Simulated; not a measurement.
# Competing hops of interstitial Cu in chalcopyrite CuGaSe2, charge state +1

Consider interstitial Cu in chalcopyrite CuGaSe2, charge state +1. These are PBE, PAW (plane waves to 420 eV) values and carry that method's errors.

64-site cell at the relaxed PBE lattice, one k-point at (0.250, 0.250, 0.250), smearing 0.05 eV, spin-restricted, no finite-size correction. Static, classical nuclei. PBE gaps are too small, and in this host the defect's levels may merge with the bands. The charge state is imposed; whether it is stable for some Fermi level was not computed. Sites that were not tried may lie lower.

Barriers: single points on a 2×2×2 k-point mesh shifted by half a step at the bands' geometries (for the hop listed, they differ from the band's own by about 0.01 eV).

```csv
Route,Start site over the lowest site run (eV),Hop (Å),Forward barrier (eV),Backward barrier (eV),Neighbours at the start,Neighbours at the saddle,Saddle order,"Forward, on the band's own sampling (eV)"
a direct jump of one Cu atom,0.00,1.76,0.06,0.06,"Cu at 2.43, Cu at 2.44; Ga at 2.52; Se at 2.42, Se at 2.45, Se at 2.48 Å","Cu at 2.42, Cu at 2.43; Ga at 2.68, Ga at 2.70; Se at 2.60, Se at 2.80, Se at 2.84, Se at 2.86, Se at 2.87 Å","not checked, on a symmetry element",0.07
```

Paths come from climbing-image nudged elastic band runs.  A band can be held on a symmetry element, so unchecked saddle points there may be too high. A further band (a direct jump of one Cu atom (a rearrangement that moves the defect's centre by under 1 Å), 0.05 Å) gave 0.000 eV forward on its own sampling, 0.000 eV above the lowest site run, but it is nearly flat, so it is not taken as a result. Another band, a collective move, gave 0.23 eV forward on its own sampling and 0.19 eV on the denser mesh; the order of its saddle was not checked.
